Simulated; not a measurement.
Take HfO2 (space group P4_2/nmc, No. 137) as the base.

```xyz
6
Lattice="3.6048 0.0000 0.0000 0.0000 3.6048 0.0000 0.0000 0.0000 5.2650" Properties=species:S:1:pos:R:3 pbc="T T T"
Hf     0.0000     0.0000     0.0000
Hf     1.8024     1.8024     2.6325
O      0.0000     1.8024     1.0174
O      0.0000     1.8024     3.6499
O      1.8024     0.0000     1.6151
O      1.8024     0.0000     4.2476
```

Cartesian axes are those of the cell as printed.

The values are results of PBE, no SOC, earlier PAW set, not measurements.

Before the change:

* **Electron mass**: 1.0 mₑ along c, 0.88 mₑ across (at Γ)
* **Band gap**: 4.67 eV

Perturbation: the cell is stretched by 3.19 % along x with no lateral relaxation; the atoms relax in the strained cell.

Question: Predict the new electron mass and band gap.

Answer: The electron mass becomes 2.0 mₑ along z, 0.62 mₑ across (at Γ) (base: 1.0 mₑ along c, 0.88 mₑ across (at Γ)); the band gap decreases by 0.21 eV to 4.46 eV.

Spin-orbit coupling, missing from the scalar runs, can matter with Hf. Effective masses come from finite differences of ±0.01 Å⁻¹. No phonon test of stability was made. This is not the structure that HfO2 has at room temperature and ambient pressure.
